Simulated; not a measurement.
# Point defects in RuO2

Start from a 12-atom supercell of RuO₂ in the rutile structure (space group P4_2/mnm, No. 136; a = 4.523 Å, c = 3.119 Å) at its relaxed geometry.

One neutral defect a cell, atoms relaxed at fixed cell.

Levels (PAW): PBE (420 eV, spin-orbit coupling left out); r2SCAN (500 eV, spin-orbit coupling left out).

The base cell above is that of PBE; each level relaxes its own structures.

```json
[
 {"case": "Li interstitial (started about 1.7 Å from the nearest host atom)", "largest displacement of a host atom from its site in the perfect cell, PBE": "0.08 Å", "largest displacement of a host atom from its site in the perfect cell, r2SCAN": "0.08 Å"},
 {"case": "Ga on a Ru site", "largest displacement of a host atom from its site in the perfect cell, PBE": "0.04 Å", "largest displacement of a host atom from its site in the perfect cell, r2SCAN": "…"},
 {"case": "Ru on a O site (antisite)", "largest displacement of a host atom from its site in the perfect cell, PBE": "0.39 Å", "largest displacement of a host atom from its site in the perfect cell, r2SCAN": "…"}
]
```

Q: What belongs in the blanks?

A: 
- Ga on a Ru site, largest displacement of a host atom from its site in the perfect cell, r2SCAN: 0.02 Å
- Ru on a O site (antisite), largest displacement of a host atom from its site in the perfect cell, r2SCAN: 0.40 Å

The two levels differ by a few hundredths of an ångström at most. They put the cases in the same order.

The cell is small, so the values are those of an ordered compound at a high defect concentration; dilute-limit values will differ. Starting moments died away, wholly or in part, for the base; another magnetic solution may exist. No Hubbard U is applied, and correlation can decide whether such a compound is a metal. The final runs are not spin-polarised.
